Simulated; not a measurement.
Data:

```xyz
2
Lattice="-0.0336 2.7249 2.7750 2.7249 -0.0336 2.7750 2.6913 2.6913 0.0000" Properties=species:S:1:pos:R:3 pbc="T T T"
Si     0.0000     0.0000    -0.0084
Si     1.3457     1.3457     1.3959
```

Computed with PBE with spin-orbit coupling, rigid bands (plane waves, PAW). Condition of this run: biaxial stress in (110) of -3.6 GPa (compression positive) (the target of the relaxation). Cell: cell and atoms relaxed with PBEsol, then loaded as said.

Q: Predict the hole conductivity mass (n e² τ/σ) at 300 K, by direction if it differs.

A: 0.24 (x), 0.24 (y), 0.32 (z) mₑ, from the diagonal elements of σ. For holes x and y aren't principal axes: σ_xy is nearly as large as σ_xx, so holes are far lighter along [110] than along [1-10].

Q: What conductivity effective mass do dilute electrons have at 300 K?

A: 0.35 (x), 0.35 (y), 0.22 (z) mₑ.

Q: And the band gap?

A: 0.41 eV at this level; semilocal functionals usually fall short of the measured gap.

Rigid bands, one relaxation time for all states, no polarons. Geometry: cell and atoms relaxed with PBEsol.
